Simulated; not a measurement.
## Ca: pressure series

The parent structure is Ca in the fcc (Cu type) structure (space group Fm-3m, No. 225; a = 5.5265 Å).

Cell and atoms are relaxed at each pressure.

Method: PBE, no SOC.

| pressure (GPa) | volume per atom (Å³/atom) |
|---|---|
| -2 | 48.891 |
| -1 | 44.978 |
| 0 | 42.198 |
| 0.3 | 41.488 |
| 0.7 | ? |
| 1.5 | 39.062 |
| 3 | 36.706 |
| 5 | 34.216 |
| 7.5 | 31.841 |

### Question
Fit the third-order Birch–Murnaghan form P(V) = (3B₀/2)[(V₀/V)^(7/3) − (V₀/V)^(5/3)]·[1 + (3/4)(B₀′ − 4)((V₀/V)^(2/3) − 1)] (squares taken in P) to the rows shown and predict the withheld row.

### Answer
Least squares on the printed values gives V₀ = 42.189 Å³/atom, B₀ = 17.3 GPa, B₀′ = 3.2; this predicts 40.609 Å³/atom, and the run gives 40.619 Å³/atom, 0.010 higher.

Load acts through the strain it causes; cell and atoms are relaxed under it. Whether these cells are dynamically stable was not tested. No other phases were tried under pressure.
